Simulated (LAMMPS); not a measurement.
System: a symmetric tilt boundary about [1-10] in FeAl (CsCl type), boundary plane (111) of one grain on (-1-11) of the other.

Level of theory: classical force field (static), pair style meam, file AlSiMgCuFe.meam; code LAMMPS.

boundary energy (lowest found): 1.92 J/m²
excess volume: 0.54 Å
Σ: 3
rotation about the axis: 109.5 °
disorientation (full cubic symmetry): 60.00 °
largest excess energy of an atom: 0.41 eV
lattice constant at 0 K: 2.953 Å
cost: roughly 5 core-minutes

Potential: file AlSiMgCuFe.meam of the LAMMPS distribution; its header cites Jelinek, Groh, Horstemeyer, Houze, Kim, Wagner, Moitra and Baskes, Phys Rev B, 85, 245102 (2012).
